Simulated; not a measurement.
The reference is Mg2Si (space group Fm-3m, No. 225; a = 6.326 Å). Axes: x, y, z lie along the cube axes.

Modification: a pure shear with ε_xy = ε_yx = -0.0046; the atoms relax in the strained cell.

Levels (PAW): PBEsol (420 eV, no spin-orbit coupling); r2SCAN (500 eV, spin-orbit coupling left out).

The geometry is relaxed with PBEsol.

| Quantity | Result |
|---|---|
| PBEsol gap character | indirect, Γ → X |
| PBEsol band gap | 0.08 eV |
| PBEsol smallest direct gap | 1.84 eV |

With r2SCAN at the same geometry, the gap character stays indirect, Γ → X; the band gap grows by 0.32 eV, from 0.08 eV to 0.40 eV; the smallest direct gap grows by 0.584 eV (1.84 eV → 2.43 eV).

Single points use the geometry relaxed with PBEsol. No phonon test of stability was made. A zero or small gap of Mg2Si can be the functional's error rather than a property of the material. k-point labels follow each cell's own Brillouin zone.
